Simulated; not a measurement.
**Input and output of a self-consistent single point for NaNbO₃ (P4/mbm, 10 atoms in the cell) (unnamed code)**

Method of the run: LDA (PW92), default PAW files made with PBE (plane waves; the unnamed code).

This input was run:

Unnamed-code input:
```yaml
crystal:
  lattice:
    - [5.56896000, 0.00000000, 0.00000000]
    - [0.00000000, 5.56896000, 0.00000000]
    - [0.00000000, 0.00000000, 3.94408000]
  atoms:
    - { symbol: Nb, position: [0.00000000, 0.00000000, 0.00000000] }
    - { symbol: Nb, position: [0.50000000, 0.50000000, 0.00000000] }
    - { symbol: Na, position: [0.00000000, 0.50000000, 0.50000000] }
    - { symbol: Na, position: [0.50000000, 0.00000000, 0.50000000] }
    - { symbol: O, position: [0.00000000, 0.00000000, 0.50000000] }
    - { symbol: O, position: [0.50000000, 0.50000000, 0.50000000] }
    - { symbol: O, position: [0.27190000, 0.22810000, 0.00000000] }
    - { symbol: O, position: [0.77190000, 0.27190000, 0.00000000] }
    - { symbol: O, position: [0.72810000, 0.77190000, 0.00000000] }
    - { symbol: O, position: [0.22810000, 0.72810000, 0.00000000] }
kpoints:
  mp_grid:
    grid: [4, 4, 6]
hamiltonian:
  xc: lda
  pseudopotentials:
    kind: paw
scf:
  occupations:
    method: fermi_dirac
    width: 0.05
output:
  forces: true
  eigenvalues: true
  stress: true
```

Output (repeated stretches shortened):

```
WARN basis.ecutwfc = 420 eV, the default
WARN dft: RAYON_NUM_THREADS=1 ignored (pool sized by the plan → 1); use --threads N
Pseudopotentials: kind: paw
Pseudopotential: Nb, paw, valence charge 13
Pseudopotential: Na, paw, valence charge 9
Pseudopotential: O, paw, valence charge 6
Crystal: 10 atoms, lattice volume = 122.319 Å³
Basis set: ecut = 420 eV, 2393 PW (Γ)
Bands: 50, of which v1, the nominal top of the filled ones, is band 40 counted from 1 (39 counted from 0)
Symmetry: 16 space group operations
Space group: P4/mbm (ITA 127), of the structure as read, at distance tolerance 5.0e-5 Å
k-points: 24 of 96
PAW frozen core: Nb, regenerated for the run's functional, and the local potential with it
PAW frozen core: Na, regenerated for the run's functional, and the local potential with it
PAW frozen core: O, regenerated for the run's functional, and the local potential with it
Initial density: superposition of atomic densities (neutral atoms: chi_scale 0, normalization atom), corrected by the library's trained network
Initial wavefunctions: pseudopotential atomic-orbital guess
Eigensolver: davidson
Functional: x = slater, c = lda
SCF iter   1: F=—  HF=-15160.378539 eV  |F-HF|=—  |Δ(HF+E_count)|=         —  Δρ=1.83e-2  dr2=3.74e-1  ethr=1.77e-3  ⟨swp⟩=6.1  Hψ=4658  notcnv=0  defer=5
all-band conjugate gradients solve this SCF's bands
preconditioner: auto → Resta (q_TF=auto, 2.542 Å⁻¹)
SCF iter   2: F=—  HF=-15160.298838 eV  |F-HF|=—  |Δ(HF+E_count)|=   7.97e-2  Δρ=7.05e-3  dr2=4.68e-2  ethr=4.67e-4  ⟨swp⟩=2.0  Hψ=2027  notcnv=0  defer=81
SCF iter   3: F=—  HF=-15160.288480 eV  |F-HF|=—  |Δ(HF+E_count)|=   1.04e-2  Δρ=2.46e-3  dr2=6.59e-3  ethr=5.85e-5  ⟨swp⟩=2.0  Hψ=1746  notcnv=0  defer=81
SCF iter   4: F=—  HF=-15160.286241 eV  |F-HF|=—  |Δ(HF+E_count)|=   2.24e-3  Δρ=5.02e-4  dr2=3.48e-4  ethr=8.23e-6  ⟨swp⟩=2.2  Hψ=1559  notcnv=0  defer=81
SCF iter   5: F=—  HF=-15160.286136 eV  |F-HF|=—  |Δ(HF+E_count)|=   1.05e-4  Δρ=1.56e-4  dr2=4.10e-5  ethr=4.35e-7  ⟨swp⟩=2.4  Hψ=1671  notcnv=0  defer=81
SCF iter   6: F=—  HF=-15160.286136 eV  |F-HF|=—  |Δ(HF+E_count)|=   3.14e-7  Δρ=1.70e-4  dr2=3.06e-5  ethr=5.13e-8  ⟨swp⟩=2.0  Hψ=1689  notcnv=0  defer=81
SCF iter   7: F=—  HF=-15160.286130 eV  |F-HF|=—  |Δ(HF+E_count)|=   6.47e-6  Δρ=3.76e-5  dr2=1.63e-6  ethr=3.82e-8  ⟨swp⟩=2.0  Hψ=1649  notcnv=0  defer=81
SCF iter   8: F=-15160.286129 eV  HF=-15160.286129 eV  |F-HF|=3.51e-9  |Δ(HF+E_count)|=   3.40e-7  Δρ=6.24e-6  dr2=4.33e-8  ethr=1.25e-10  ⟨swp⟩=8.3  Hψ=5107  notcnv=0
SCF 1 converged in 8 iterations: F = -15160.286129 eV  dr2 = 4.33e-8
SCF converged after 8 iterations
Free energy (F): -15160.286129 eV
Harris-Foulkes:  -15160.286129 eV  (|F-HF|=3.51e-9)
Internal energy: -15160.286129 eV  (E = F + TS)
E sigma→0 (E₀):  -15160.286129 eV
Entropy (-TS):   -0.000000 eV (-0.000 meV/atom)
Fermi energy:    7.908701 eV
--- Per-component energies (eV) ---
  E_band       = -766.651497
  E_kinetic    = 2075.758962
  E_local      = -6245.631178  (includes V_loc(G=0)·N_el)
  E_nonlocal   = 768.185743
  E_hartree    = 2119.063537
  E_xc         = -860.768766
  E_vxc        = -1084.607083  (∫ρ·V_xc dr)
  E_paw        = -7298.296793  (= ΣΔE_a)
  E_vpaw       = -518.492511  (= ΣTr[D̂ρ^β])
  E_aug_tail   = 0.014841  (compensation charges beyond the density's cutoff)
  E_ewald      = -5720.327174
  E_core_change = 1.714698  (= ΣΔE_core)
  E_smearing   = -0.000000  (= −TS)
  E_closure    = -0.000000  (closes the sum)
  Σ components = -15160.286129   (vs F -15160.286129, Δ=0.00e0)
--- Forces (eV/Å), atoms counted from 1 ---
  atom   1  Nb     0.00000000     0.00000000     0.00000000
  atom   2  Nb    -0.00000000    -0.00000000     0.00000000
  atom   3  Na     0.00000000     0.00000000     0.00000000
  atom   4  Na     0.00000000    -0.00000000     0.00000000
  atom   5  O      0.00000000     0.00000000     0.00000000
  atom   6  O      0.00000000    -0.00000000     0.00000000
  atom   7  O      0.06648097    -0.06648097     0.00000000
  atom   8  O      0.06648097     0.06648097     0.00000000
  atom   9  O     -0.06648097     0.06648097     0.00000000
  atom  10  O     -0.06648097    -0.06648097     0.00000000
  max |Σ_I F_I| component: 2.78e-17 eV/Å
--- Stress (GPa, compression-positive) ---
       -5.293598       0.000000       0.000000
        0.000000      -5.293598       0.000000
        0.000000       0.000000      -4.624897
  P = ⅓ Tr σ = -5.0707 GPa (-50.707 kbar)
  The stress holds the Pulay correction. Without it, at fixed plane waves, as pw.x and ABINIT print it: P = -5.8487 GPa
--- Band table (eV; the first three rows and the last of 24) ---
  k-point 0: bands = ["-47.4807", "-47.4755", "-42.1226", "-42.1219", "-23.8244", "-23.8244", "-23.6842", "-23.6732", "-23.6732", "-23.6721", "-14.6473", "-14.6473", "-14.6261", "-14.6261", "-14.6224", "-14.6194", "-10.0327", "-9.6322", "-9.4929", [...]
  k-point 1: bands = ["-47.4801", "-47.4749", "-42.1225", "-42.1218", "-23.8226", "-23.8226", "-23.7246", "-23.7122", "-23.6716", "-23.6716", "-14.6467", "-14.6467", "-14.6295", "-14.6255", "-14.6255", "-14.6235", "-9.9211", "-9.4659", "-9.3424", [...]
  k-point 2: bands = ["-47.4788", "-47.4736", "-42.1224", "-42.1217", "-23.8190", "-23.8190", "-23.8038", "-23.7906", "-23.6686", "-23.6686", "-14.6457", "-14.6457", "-14.6437", "-14.6317", "-14.6242", "-14.6242", "-9.8051", "-9.4521", "-8.7417", [...]
  k-point 23: bands = ["-47.4756", "-47.4756", "-42.1219", "-42.1219", "-23.8361", "-23.8361", "-23.8244", "-23.8244", "-23.6611", "-23.6611", "-14.6475", "-14.6475", "-14.6384", "-14.6384", "-14.6225", "-14.6225", "-9.5918", "-9.5918", "-8.3475", [...]
```

The run converged in 8 iterations.

The starting cell is that of the tetragonal high-temperature phase, measured at 888 K and so thermally expanded, without a prior relaxation at this level. The calculation itself is static, and the symmetry holds the atoms in this phase. With a pressure of about -5 GPa the cell is away from its equilibrium volume at this level. The unnamed code's pressure includes its estimate of the finite-basis (Pulay) stress. Without the estimate this run gives -5.85 GPa.
